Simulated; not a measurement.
Step 1 of the relaxation of Li interstitial in polar orthorhombic ZrO2, charge +1: positions (Å) and forces (eV/Å). All values below come from PBE, PAW (plane waves to 420 eV). 2×2×2 shifted k-points, no spin polarisation. The relaxation began from host sites, with small random moves. Other starts of this defect can end lower.

```
97
Lattice="10.6476 0.0000 0.0000 0.0000 10.1959 0.0000 0.0000 0.0000 10.2564" Properties=species:S:1:pos:R:3:forces:R:3 pbc="T T T"
Zr     0.1570     1.3600     1.3339    0.0112   -0.4944   -0.4821
Zr     2.4624     1.3395     3.9386    1.3040   -2.4311   -1.2224
Zr     2.8774     3.7235     1.3082   -0.3982   -0.4505   -1.4502
Zr     5.1829     3.7972     3.8798    1.2664   -1.6879    0.0637
O      0.7261     0.2719     3.1533    0.2437    1.0570   -0.2155
O      1.2056     2.7168     0.0544   -0.0051    0.2429    0.4890
O      1.5119     2.7296     2.6469   -0.2371    0.6799    0.6561
O      1.9359     0.3364     0.5781   -0.0827   -0.0479    0.2023
O      3.4206     4.7334     3.1147   -0.3431    0.2261    0.6082
O      3.8646     2.3643     0.0591    0.1200    0.1378   -0.1973
O      4.1263     2.3466     2.5659   -0.0841    0.7886    1.0699
O      4.6051     4.7584     0.5813   -0.0414    0.0140    0.1696
Zr     0.1951     1.3831     6.4156   -1.2650   -1.2374    1.7761
Zr     2.4946     1.3529     9.0293   -0.0620   -0.2356   -0.1238
Zr     2.8392     3.7980     6.4384    1.1591   -1.6294    4.4359
Zr     5.1570     3.7377     9.0278    0.2915   -0.3581   -0.1864
O      0.7190     0.3389     8.2720   -0.0383   -0.0920   -0.1562
O      1.1590     2.7051     5.1487    1.2227    1.2849    0.1141
O      1.4582     2.7351     7.8071    0.0730    0.4648   -1.3084
O      1.9363     0.3914     5.7150    0.1055   -0.4688    0.1701
O      3.3877     4.7647     8.2843   -0.2024   -0.0263   -0.4613
O      3.8652     2.3281     5.2241   -0.8662    1.2210   -0.7777
O      4.1161     2.3705     7.7554    0.0668    0.2316   -0.1352
O      4.5481     4.7914     5.7196    0.1512   -0.3585   -0.5552
Zr     0.1620     6.4439     1.3284    0.0515    0.6106   -0.3400
Zr     2.5120     6.3943     3.8911    0.0428    4.2663   -0.7305
Zr     2.8310     8.8459     1.3251   -0.1601    0.0567   -0.0265
Zr     5.1527     8.8380     3.8956    0.1457    0.2589   -0.1809
O      0.7140     5.4397     3.2070    0.6690   -0.8217    0.3944
O      1.2074     7.8262     0.0481   -0.2141   -0.1450    0.0469
O      1.4662     7.8218     2.6150    0.1452   -0.5191    0.2801
O      1.9860     5.4636     0.6031   -0.2814   -0.4048    0.2801
O      3.3802     9.8723     3.1457   -0.0964    0.1434    0.2771
O      3.8593     7.4766     0.0524    0.1372   -0.1344   -0.0918
O      4.1266     7.4711     2.6130   -0.1249   -0.3512    0.2066
O      4.6026     9.8636     0.5932   -0.0091   -0.0632   -0.1190
Zr     0.1077     6.4519     6.4811    0.2810    0.9153   -0.0289
Zr     2.4902     6.4511     9.0205    0.1799    0.5036    0.2971
Zr     2.8293     8.8420     6.4499    0.0262    0.0423    0.2965
Zr     5.1668     8.8398     9.0151   -0.1241    0.2329    0.2385
O      0.7187     5.4352     8.2702    0.0687    0.0389   -0.3103
O      1.2032     7.8293     5.1906    0.0623   -0.3898    0.1414
O      1.4624     7.8275     7.7408   -0.0377   -0.2209   -0.0884
O      1.9723     5.4263     5.6618   -0.4519   -0.8183   -0.4934
O      3.3828     9.8718     8.2716    0.0414   -0.2468   -0.1669
O      3.8685     7.4627     5.1868   -0.1901   -0.1913   -0.1324
O      4.1290     7.4682     7.7459   -0.1449    0.0000   -0.1634
O      4.6050     9.8725     5.7149   -0.2297   -0.2745   -0.0727
Zr     5.4940     1.3503     1.3269    0.0528   -0.2021   -0.1310
Zr     7.8204     1.3486     3.8875   -0.2900   -0.1712   -0.0097
Zr     8.1560     3.7385     1.3317   -0.1692   -0.0105   -0.2479
Zr    10.4627     3.7453     3.9493   -3.5101   -0.1158   -1.6073
O      6.0373     0.3339     3.1514    0.1061   -0.0324    0.0586
O      6.5250     2.7318     0.0496    0.0774   -0.0205    0.0697
O      6.7802     2.7270     2.6111    0.0208    0.1466    0.2114
O      7.2589     0.3296     0.5771    0.1184    0.0045    0.0170
O      8.7129     4.7594     3.1474    0.0475    0.0499    0.1160
O      9.1955     2.3740     0.0615    0.0272   -0.0035   -0.0432
O      9.4452     2.3695     2.6112    0.3276    0.1872    0.4298
O      9.9237     4.7701     0.5764    0.2124    0.0762    0.1185
Zr     5.4954     1.3540     6.4555    0.0464   -0.0904    0.4396
Zr     7.8302     1.3527     9.0263   -0.0853   -0.0304   -0.0809
Zr     8.1468     3.7401     6.4660   -0.4459   -0.4466    0.3679
Zr    10.4838     3.7498     9.0158   -0.0859   -0.5457    0.1831
O      6.0392     0.3380     8.2777    0.0907   -0.0862   -0.0216
O      6.5215     2.7195     5.1877   -0.1266    0.3989   -0.2261
O      6.7789     2.7183     7.7521    0.0906    0.1779   -0.1204
O      7.2650     0.3274     5.7046    0.0429   -0.0688    0.0275
O      8.7144     4.7713     8.2740    0.0013    0.0537   -0.1405
O      9.1886     2.3662     5.1901    0.2048    0.1959   -0.1165
O      9.4430     2.3745     7.7392    0.1600    0.1377   -0.0751
O      9.8755     4.7840     5.6853    0.6444    0.0109    0.1171
Zr     5.4786     6.4492     1.3278    0.3284    0.6277   -0.4659
Zr     7.8306     6.4498     3.8969    0.0985    0.4436   -0.1859
Zr     8.1508     8.8496     1.3279   -0.0963   -0.1223   -0.0282
Zr    10.4830     8.8454     3.9012   -0.1063   -0.4936    0.0259
O      6.0519     5.4254     3.1436   -0.1333    0.0421    0.0946
O      6.5264     7.8281     0.0632   -0.0431   -0.1389   -0.0916
O      6.7775     7.8247     2.6123    0.0555   -0.2144    0.2221
O      7.2600     5.4234     0.5894   -0.0203    0.0452    0.0078
O      8.6995     9.8687     3.1475    0.0586   -0.0164   -0.0012
O      9.1902     7.4621     0.0525    0.0467    0.0042   -0.0115
O      9.4484     7.4762     2.6140    0.0319   -0.2120    0.0747
O      9.9174     9.8657     0.5818    0.1368    0.2211    0.0773
Zr     5.4922     6.4517     6.4647    0.2696    0.5757    0.2595
Zr     7.8139     6.4540     9.0215   -0.0067   -0.0473    0.3928
Zr     8.1422     8.8347     6.4568    0.0510    0.5081   -0.0037
Zr    10.4772     8.8369     9.0190    0.3283    0.5240    0.0621
O      6.0446     5.4335     8.2846   -0.0562   -0.0519   -0.1749
O      6.5259     7.8154     5.1798   -0.0075   -0.0834    0.1123
O      6.7851     7.8225     7.7564    0.0028   -0.0286   -0.1801
O      7.2717     5.4269     5.7085   -0.3032    0.0024   -0.0033
O      8.7134     9.8704     8.2739   -0.1094   -0.2108   -0.0514
O      9.1925     7.4783     5.1811   -0.1331   -0.2317    0.1142
O      9.4532     7.4688     7.7475   -0.1888   -0.1102   -0.1439
O      9.9307     9.8672     5.7196    0.0874    0.1826    0.0153
Li     2.2131     3.9414     4.1765   -0.0263   -0.1493   -1.4485
```

The cell's energy here lies 1.85 eV above the relaxed end, reached after 7 steps.
